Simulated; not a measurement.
```xyz
132
Lattice="5.4689 -0.0011 -0.1125 8.2001 13.6705 -0.4519 1.1990 1.1982 30.1419" Properties=species:S:1:pos:R:3 pbc="T T T"
Si    13.3339    13.3971     1.9307
Si     2.5639     2.7613     2.4137
Si     4.9146     5.1776     2.2168
Si     7.9779     8.4199     1.7082
Si    10.8648    11.0208     2.0868
Sb     1.1848     1.1312     0.9984
Si     3.4964     4.0312     0.6447
Sb     6.8063     6.2265     0.8274
Si     9.5314    10.2113     0.4078
Si    12.5899    11.7070     0.4309
Si    10.7399    13.6938     4.7300
Si     5.2738     2.6622     5.0261
Si     7.9685     5.5566     4.7278
Si     5.2685     8.1646     4.7992
Si     8.0326    10.8879     4.7602
Si     3.8821     1.2767     3.7002
Si     6.5121     4.0446     3.5889
Si     9.2853     6.9537     3.2229
Si     6.6625     9.4824     3.4133
Si     9.4008    12.2856     3.4337
Si    13.5255    13.6977     7.3544
Si     2.5907     2.8214     7.7643
Si     5.3107     5.4927     7.5946
Si     8.0522     8.2500     7.5150
Si    10.8075    10.9684     7.4270
Si     1.1957     1.3873     6.5383
Si     3.8803     4.1501     6.2494
Si     6.6518     6.8540     6.1962
Si     9.4319     9.5589     6.1049
Si    12.1586    12.3022     6.0141
Si    10.8505    13.7589    10.1041
Si     5.3629     2.8232    10.4666
Si     8.1166     5.5722    10.2683
Si     5.3675     8.2991    10.2852
Si     8.1377    11.0555    10.2529
Si     3.9751     1.4521     9.1337
Si     6.6859     4.1701     9.0137
Si     9.4568     6.8982     8.8478
Si     6.7427     9.6560     8.9165
Si     9.4658    12.3573     8.8021
Si    13.6364    13.8388    12.8710
Si     2.6426     2.8814    13.2045
Si     5.4539     5.6658    13.0273
Si     8.1289     8.3816    12.9695
Si    10.9771    11.0396    12.9240
Si     1.2886     1.4467    11.9247
Si     3.9980     4.2462    11.7973
Si     6.7980     6.9765    11.6143
Si     9.5397     9.6912    11.5880
Si    12.2508    12.4555    11.5113
Sb    11.0182    13.7657    15.6536
Si     5.1801     3.3878    16.0757
Sb     8.3667     5.6518    15.7874
Si     5.3795     8.5240    15.9344
Si     8.5778    10.6835    15.8663
Si     4.1567     1.7565    14.6233
Si     6.6729     4.2201    14.4274
Si     9.7053     7.1934    14.2236
Si     6.8793     9.6979    14.5043
Si     9.4594    12.2510    14.2552
Ru     4.4007     0.4359    18.2852
Ru     5.7631     2.6873    18.2332
Ru     7.0882     4.9678    18.0988
Ru     8.4510     7.2673    17.9638
Ru     9.8038     9.5726    17.6951
Ru    11.2034    11.8663    17.8527
Ru     1.6002     0.4608    18.3650
Ru     2.9893     2.7039    18.2309
Ru     4.4032     4.9338    17.9530
Ru     5.7298     7.2707    18.0149
Ru     7.0861     9.5430    17.8595
Ru     8.4404    11.8765    17.9175
Ru    12.5934    12.6133    19.9164
Ru     5.7730     1.2153    20.3763
Ru     7.1717     3.4993    20.2396
Ru     8.5109     5.7844    20.1146
Ru     9.8727     8.0590    19.9893
Ru    11.2361    10.3214    19.9056
Ru     9.8830    12.5986    19.9863
Ru     3.0443     1.2350    20.3766
Ru     4.3988     3.5007    20.2678
Ru     5.7639     5.7666    20.1769
Ru     7.1426     8.0613    20.0459
Ru     8.4925    10.3401    20.0159
Ru    12.6414    14.1839    22.0511
Ru     5.8173     2.8091    22.4273
Ru     7.1819     5.0881    22.3296
Ru     8.5479     7.3572    22.2324
Ru     9.9112     9.6311    22.1137
Ru    11.2838    11.8990    22.1369
Ru     9.9258    14.1878    22.1046
Ru     3.0916     2.8020    22.4989
Ru     4.4450     5.0817    22.3622
Ru     5.8162     7.3549    22.2812
Ru     7.1762     9.6286    22.1798
Ru     8.5411    11.9059    22.1473
Ru    12.6909    12.6909    24.2579
Ru     5.8607     1.3064    24.6524
Ru     7.2253     3.5888    24.5572
Ru     8.6009     5.8557    24.4924
Ru     9.9599     8.1386    24.3537
Ru    11.3193    10.4056    24.2898
Ru     9.9459    12.7002    24.3087
Ru     3.1266     1.3034    24.7193
Ru     4.4983     3.5884    24.6382
Ru     5.8610     5.8632    24.5288
Ru     7.2213     8.1380    24.4114
Ru     8.6009    10.4184    24.3665
Ru    12.7526    14.2500    26.3683
Ru     5.9009     2.8776    26.7825
Ru     7.2644     5.1803    26.6827
Ru     8.6490     7.4488    26.5897
Ru     9.9749     9.7116    26.4720
Ru    11.3354    11.9670    26.4431
Ru     9.9933    14.2625    26.4440
Ru     3.1693     2.8880    26.8328
Ru     4.5539     5.1620    26.7501
Ru     5.8884     7.4600    26.6474
Ru     7.2916     9.7407    26.4809
Ru     8.6313    11.9479    26.5034
Ru    12.7738    12.7280    28.4775
Ru     5.9250     1.3687    28.9060
Ru     7.3006     3.6679    28.7997
Ru     8.6878     5.9589    28.8319
Ru    10.0134     8.2716    28.6326
Ru    11.4187    10.4575    28.5510
Ru    10.0091    12.7552    28.6068
Ru     3.2532     1.3455    28.9048
Ru     4.5966     3.6576    28.9023
Ru     5.9627     6.0228    28.7962
Ru     7.3409     8.3020    28.6301
Ru     8.7748    10.4802    29.5576
```

The first 60 atoms are the substrate (Si), the rest the film (Ru).

Level of theory: PBE (plane waves to 420 eV, PAW). Spin–orbit coupling is left out; the runs are not spin-polarised. Its k-point mesh 6×2×1, Fermi–Dirac width 0.05 eV.

**Question.** Describe the bonding at the interfaces and give the barriers.

**Answer.** A periodic stack without vacuum, hcp Ru (0 0 1) on silicon (0 0 1), Sb on 2 of 5 substrate sites at each interface (film strained to the substrate, faces as cut): substrate slab Si56Sb4, film Ru72, surface cells [[0, -1], [5, 1]] and [[2, 2], [0, 6]], film strained by -3.3 and +0.5 %, faces Si/Si and Ru/Ru as cut (like faces can put a slab off its formula).
* **interface area**: 74.8 Å²
* **period**: 30.18 Å
* **gaps between the outermost planes at the two interfaces**: 1.83 and 1.04 Å
* **Ru–Si contacts across the interfaces within 1.22 times the sum of covalent radii**: 19, mean 2.52 Å
* **Ru–Sb contacts across the interfaces within 1.22 times the sum of covalent radii**: 16, mean 2.91 Å
* **hole barrier (PBE)**: 0.30 eV
* **electron barrier (PBE)**: 0.31 eV
